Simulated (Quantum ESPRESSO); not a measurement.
# Short convergence ladders for the (111) slab of NiSi2 (cut from a parent of space group no. 225; 6 atoms in the cell)

```yaml
crystal:
  lattice:
    - [3.81397, 0.00000, 0.00000]
    - [1.90699, 3.30300, 0.00000]
    - [0.00000, 0.00000, 18.67109]
  atoms:
    - { symbol: Ni, position: [0.00000, 0.00000, 0.41661] }
    - { symbol: Ni, position: [0.33333, 0.33333, 0.58339] }
    - { symbol: Si, position: [0.66667, 0.66667, 0.37491] }
    - { symbol: Si, position: [0.33333, 0.33333, 0.45830] }
    - { symbol: Si, position: [0.00000, 0.00000, 0.54170] }
    - { symbol: Si, position: [0.66667, 0.66667, 0.62509] }
```

Base method: PBE, PSlibrary PAW (PBE) pseudopotentials (plane waves; Quantum ESPRESSO).

Base settings: ecutwfc = 50 Ry; ecutrho = 300 Ry; occupations = smearing; smearing = gaussian; degauss = 0.0073499 Ry; potentials = {Ni: Ni.pbe-n-kjpaw_psl.1.0.0.UPF, Si: Si.pbe-n-kjpaw_psl.1.0.0.UPF}; K_POINTS = automatic 5 5 1 0 0 0; conv_thr = 1e-10 Ry; mixing_beta = 0.4.

The count of work is k-points × plane waves × bands × iterations; it is no time. 

**The vacuum**

The mesh stays at the base's, so the ladder's end is converged at best in this setting alone.

Only quantities that move along the ladder and can be compared are tabulated.

| vacuum between outermost atoms (Å) | free energy less the last step's (meV/atom) | largest difference of a force vector from the last step's (eV/Å) | count of work / last |
|---|---|---|---|
| 3.0 | -28.15 | 0.934 | 0.23 |
| 5.0 | 13.94 | 0.131 | 0.31 |
| 7.0 | 1.38 | 0.010 | 0.34 |
| 14.0 | -0.04 | 0.000 | 0.61 |
| 30.0 | 0.00 | 0.000 | 1.0 |

Smallest vacuum between outermost atoms (Å) that holds the free energy within 5 meV/atom of the last step, with all finer ones: 7.0, at 0.34 of the last step's count of work; the step before is off by 14 meV/atom.

Smallest vacuum between outermost atoms (Å) that holds the forces within 0.02 eV/Å of the last step, with all finer ones: 7.0, at 0.34 of the last step's count of work; the step before is off by 0.13 eV/Å.

**The k-point mesh**

Only quantities that move along the ladder and can be compared are tabulated.

```tsv
K_POINTS	free energy less the last step's (meV/atom)	largest difference of a force vector from the last step's (eV/Å)	count of work / last
automatic 2 2 1 0 0 0	182.17	1.160	0.034
automatic 4 4 1 0 0 0	33.92	0.292	0.061
automatic 5 5 1 0 0 0	6.19	0.285	0.076
automatic 7 7 1 0 0 0	-2.58	0.089	0.11
automatic 26 26 1 0 0 0	0.00	0.000	1.0
```

Coarsest K_POINTS that holds the forces within 0.02 eV/Å: not settled: the last two steps still differ by 0.089 eV/Å, over half the tolerance, so the ladder does not show it.

Coarsest K_POINTS that holds the free energy within 5 meV/atom: not settled: the last two steps still differ by 2.6 meV/atom, over half the tolerance, so the ladder does not show it.

**The plane-wave cutoff**

Moved along: ecutrho.

The mesh stays at the base's, so the ladder's end is converged at best in this setting alone.

Only quantities that move along the ladder and can be compared are tabulated.

| ecutwfc | free energy less the last step's (meV/atom) | largest difference of a force vector from the last step's (eV/Å) | count of work / last |
|---|---|---|---|
| 25 Ry | 359.02 | 0.042 | 0.13 |
| 35 Ry | 24.36 | 0.005 | 0.23 |
| 50 Ry | 5.06 | 0.001 | 0.40 |
| 60 Ry | 2.12 | 0.001 | 0.44 |
| 100 Ry | 0.00 | 0.000 | 1.0 |

Coarsest ecutwfc that holds the forces within 0.01 eV/Å of the last step, with all finer ones: 35 Ry, at 0.23 of the last step's count of work; the step before is off by 0.042 eV/Å.

Coarsest ecutwfc that holds the free energy within 1 meV/atom: not settled: the last two steps still differ by 2.1 meV/atom, over half the tolerance, so the ladder does not show it.

On the base run: the starting cell has typed, rounded lattice constants, without a prior relaxation at this level. The slab is cut from that crystal, and its faces are unrelaxed. Its lattice was rescaled by up to half a per cent. Spin polarisation is off.
